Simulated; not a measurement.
Worked example: self-consistent single point of MoPb₃Cl₂O₅ (Cmcm, 22 atoms in the cell) in the unnamed code.

Method of the run: PBEsol, default PAW files made with PBE (plane waves; the unnamed code).

```
CELL_PARAMETERS angstrom
      2.77085    -6.49515     0.00000
      2.77085     6.49515     0.00000
      0.00000     0.00000    10.90699
ATOMIC_POSITIONS crystal
  Pb 0.65064 0.34936 0.46809
  Pb 0.34936 0.65064 0.53191
  Pb 0.34936 0.65064 0.96809
  Pb 0.65064 0.34936 0.03191
  Pb 0.10266 0.89734 0.75000
  Pb 0.89734 0.10266 0.25000
  Mo 0.76550 0.23450 0.75000
  Mo 0.23450 0.76550 0.25000
  O  0.49707 0.03753 0.63002
  O  0.03753 0.49707 0.36998
  O  0.50293 0.96247 0.13002
  O  0.96247 0.50293 0.86998
  O  0.50293 0.96247 0.36998
  O  0.96247 0.50293 0.63002
  O  0.49707 0.03753 0.86998
  O  0.03753 0.49707 0.13002
  O  0.89550 0.10450 0.75000
  O  0.10450 0.89550 0.25000
  Cl 0.00000 0.00000 0.50000
  Cl 0.00000 0.00000 0.00000
  Cl 0.52370 0.47630 0.75000
  Cl 0.47630 0.52370 0.25000
```

Reference input (self-consistent single point, DFT, PBEsol, plane waves, default PAW files made with PBE): basis.ecutwfc = 420 eV; kpoints.mp_grid.grid = 4 4 2; hamiltonian.xc = pbesol; hamiltonian.pseudopotentials = {kind: paw} (the program's default PAW files); scf.occupations.method = cold; scf.occupations.width = 0.136 eV. This run's input differs from it in these lines:

Unnamed-code input:
```diff
@@ -30,3 +30,3 @@
 basis:
-  ecutwfc: 420.0 eV
+  ecutwfc: 210.0 eV
 kpoints:
```

Log, with long lists cut:

```
SCF iter   1: F=—  HF=-90114.274856 eV  |F-HF|=—  |Δ(HF+E_count)|=         —  Δρ=9.81e-2  dr2=1.79e1  ethr=1.77e-3  ⟨swp⟩=6.3  Hψ=6588  notcnv=0  defer=1
all-band conjugate gradients solve this SCF's bands
preconditioner: auto → Resta (q_TF=auto, 2.438 Å⁻¹)
SCF iter   2: F=—  HF=-90109.096036 eV  |F-HF|=—  |Δ(HF+E_count)|=    5.18e0  S|Δr|=    0.00e0  Δρ=3.47e-2  dr2=3.42e0  ethr=1.77e-3  ⟨swp⟩=3.0  Hψ=3444  notcnv=0  defer=198
   [... lines left out ...]
SCF iter   8: F=—  HF=-90108.372163 eV  |F-HF|=—  |Δ(HF+E_count)|=   1.28e-3  S|Δr|=    0.00e0  Δρ=2.80e-5  dr2=5.89e-6  ethr=3.14e-8  ⟨swp⟩=2.0  Hψ=2721  notcnv=0  defer=200
SCF iter   9: F=—  HF=-90108.372166 eV  |F-HF|=—  |Δ(HF+E_count)|=   2.98e-6  S|Δr|=    0.00e0  Δρ=7.12e-6  dr2=3.27e-7  ethr=2.94e-9  ⟨swp⟩=2.0  Hψ=2208  notcnv=0  defer=200
SCF iter  10: F=-90108.372166 eV  HF=-90108.372166 eV  |F-HF|=1.20e-8  |Δ(HF+E_count)|=   1.81e-7  S|Δr|=    0.00e0  Δρ=2.23e-6  dr2=2.31e-8  ethr=5.00e-11  ⟨swp⟩=11.0  Hψ=8404  notcnv=0
SCF 1 converged in 10 iterations: F = -90108.372166 eV  dr2 = 2.31e-8
Stability not checked (fill_not_monotonic)
Free energy (F): -90108.372166 eV
Internal energy: -90108.372166 eV  (E = F + TS)
E sigma→0 (E₀):  -90108.372166 eV
Fermi energy:    8.570878 eV
--- Forces (eV/Å), atoms counted from 1 ---
  atom   1  Pb     0.00000000    -0.75700424     0.20407193
  atom   2  Pb    -0.00000000     0.75700424    -0.20407193
  atom   3  Pb    -0.00000000     0.75700424     0.20407193
  atom   4  Pb     0.00000000    -0.75700424    -0.20407193
  atom   5  Pb     0.00000000    -0.30444659     0.00000000
   [... lines left out ...]
  atom  22  Cl     0.00000000    -0.01422611     0.00000000
--- Stress (GPa, compression-positive) ---
        3.204455       0.000000       0.000000
        0.000000       1.798560       0.000000
        0.000000       0.000000       2.822598
  P = ⅓ Tr σ = 2.6085 GPa (26.085 kbar)
  The stress holds the Pulay correction. Without it, at fixed plane waves, as pw.x and ABINIT print it: P = -126.2982 GPa
```

The run converged in 10 iterations. Against the reference run the free energy goes up by 3.46 eV/atom, the pressure goes from 2.14 to 2.61 GPa, the largest force goes from 0.555 to 2.262 eV/Å and the gap on the mesh goes from 1.853 to 1.949 eV.

The starting cell comes from a database of published, mostly measured structures (it also holds non-ambient and calculated ones), without a prior relaxation at this level. Its lattice was rescaled by a random factor within 2.5 % of one. Spin-orbit coupling is off. The forces above 1 eV/Å come from the low cutoff, not from the geometry: at 420 eV the largest is 0.555 eV/Å. The unnamed code's pressure includes its estimate of the finite-basis (Pulay) stress. Without the estimate this run gives -126.30 GPa. The cutoff lies below the one recommended for these files.
